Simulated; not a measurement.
The reference is PtSe2 in the CdI2 type structure (space group P-3m1, No. 164; a = 3.739 Å, c = 4.635 Å; layered; relaxed with 0.1 eV smearing). Axes: x lies along a and z along c of the hexagonal cell.

The values are results of PBEsol-D3(BJ)/PAW, spin-orbit coupling left out, not measurements.

One thing is altered: uniaxial strain ε_zz = −1.50 %, all other strain components held at zero; the atoms relax in the strained cell.

**Question.** Predict the stress tensor and what it implies for the stiffness.

**Answer.** Stress of the strained cell less that of the base (GPa, compression positive):
```
    0.9     0.0     0.0
    0.0     0.9     0.0
    0.0     0.0     1.5
```

Then −Δσ_ii/ε with ε = -0.0150 gives secant stiffness values (nonlinear terms included at this strain): C33 ≈ 99 GPa, C13 ≈ 63 GPa and C23 ≈ 63 GPa.

No phonon test of stability was made. All final runs are without spin polarisation.
